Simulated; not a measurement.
The reference is a 16-atom supercell of KF in the rock salt structure (space group Fm-3m, No. 225; a = 5.3183 Å) at its relaxed geometry.

Computed with r2SCAN, PAW, 500 eV (no spin-orbit coupling).

Before the change:

```
Property   Result
--------  -------
Pressure  0.0 GPa
```

One thing is altered: one K atom is added in an open site, starting 2.08 Å from the nearest host atom, atoms relaxed at fixed cell, starting from a slightly rattled geometry.

**Question.** How does this affect the pressure, largest displacement of a host atom from its site in the perfect cell and final site of the added atom?

**Answer.** The pressure goes from zero to 7.4 GPa; the largest displacement of a host atom from its site in the perfect cell comes out as 0.36 Å; the final site of the added atom is 4 F at 2.35 Å (tetrahedral).

The cell is small, so the values are those of an ordered compound at a high defect concentration; dilute-limit values will differ. A case with no gap was solved on a k-mesh chosen for an insulator, which is coarse for it. Starting moments died away, wholly or in part, for K interstitial (started 2.08 Å from the nearest host atom); another magnetic solution may exist. The defect cell is spin-polarised and ends with 0.0 μB.
